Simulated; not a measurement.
Start of a relaxation of (AlSb)4/(InAs)5 zinc blende (111) superlattice on InP:

```yaml
crystal:
  lattice:
    - [4.21436, 0.00000, 0.00000]
    - [-2.10718, 3.64974, 0.00000]
    - [0.00000, 0.00000, 33.15780]
  atoms:
    - { symbol: Al, position: [0.00000, 0.00000, 0.00000] }
    - { symbol: Sb, position: [0.00000, 0.00000, 0.08383] }
    - { symbol: Al, position: [0.33333, 0.66667, 0.11177] }
    - { symbol: Sb, position: [0.33333, 0.66667, 0.19560] }
    - { symbol: Al, position: [0.66667, 0.33333, 0.22354] }
    - { symbol: Sb, position: [0.66667, 0.33333, 0.30736] }
    - { symbol: Al, position: [0.00000, 0.00000, 0.33531] }
    - { symbol: Sb, position: [0.00000, 0.00000, 0.41913] }
    - { symbol: In, position: [0.33333, 0.66667, 0.44693] }
    - { symbol: As, position: [0.33333, 0.66667, 0.52987] }
    - { symbol: In, position: [0.66667, 0.33333, 0.55751] }
    - { symbol: As, position: [0.66667, 0.33333, 0.64045] }
    - { symbol: In, position: [0.00000, 0.00000, 0.66810] }
    - { symbol: As, position: [0.00000, 0.00000, 0.75104] }
    - { symbol: In, position: [0.33333, 0.66667, 0.77868] }
    - { symbol: As, position: [0.33333, 0.66667, 0.86162] }
    - { symbol: In, position: [0.66667, 0.33333, 0.88927] }
    - { symbol: As, position: [0.66667, 0.33333, 0.97221] }
```

Computed with PBE (plane waves to 420 eV, PAW). Scalar-relativistic, without spin–orbit coupling. Its k-point mesh 9×9×1, Fermi–Dirac width 0.01 eV.

Held fixed: cell quantities a, b, angles; free forces relaxed under 0.02 eV/Å.

Question: What does it relax into, and how much energy is released?

Answer: The energy falls by 0.565 eV, and the end has space group P3m1, which the start had and the run cannot lower.

```yaml
crystal:
  lattice:
    - [4.21436, 0.00000, 0.00000]
    - [-2.10718, 3.64974, 0.00000]
    - [0.00000, 0.00000, 32.98950]
  atoms:
    - { symbol: Al, position: [0.00000, 0.00000, 0.99751] }
    - { symbol: Sb, position: [0.00000, 0.00000, 0.07912] }
    - { symbol: Al, position: [0.33333, 0.66667, 0.10928] }
    - { symbol: Sb, position: [0.33333, 0.66667, 0.19065] }
    - { symbol: Al, position: [0.66667, 0.33333, 0.22078] }
    - { symbol: Sb, position: [0.66667, 0.33333, 0.30220] }
    - { symbol: Al, position: [0.00000, 0.00000, 0.33235] }
    - { symbol: Sb, position: [0.00000, 0.00000, 0.41324] }
    - { symbol: In, position: [0.33333, 0.66667, 0.45159] }
    - { symbol: As, position: [0.33333, 0.66667, 0.53172] }
    - { symbol: In, position: [0.66667, 0.33333, 0.56158] }
    - { symbol: As, position: [0.66667, 0.33333, 0.64233] }
    - { symbol: In, position: [0.00000, 0.00000, 0.67220] }
    - { symbol: As, position: [0.00000, 0.00000, 0.75298] }
    - { symbol: In, position: [0.33333, 0.66667, 0.78278] }
    - { symbol: As, position: [0.33333, 0.66667, 0.86358] }
    - { symbol: In, position: [0.66667, 0.33333, 0.89344] }
    - { symbol: As, position: [0.66667, 0.33333, 0.97486] }
```
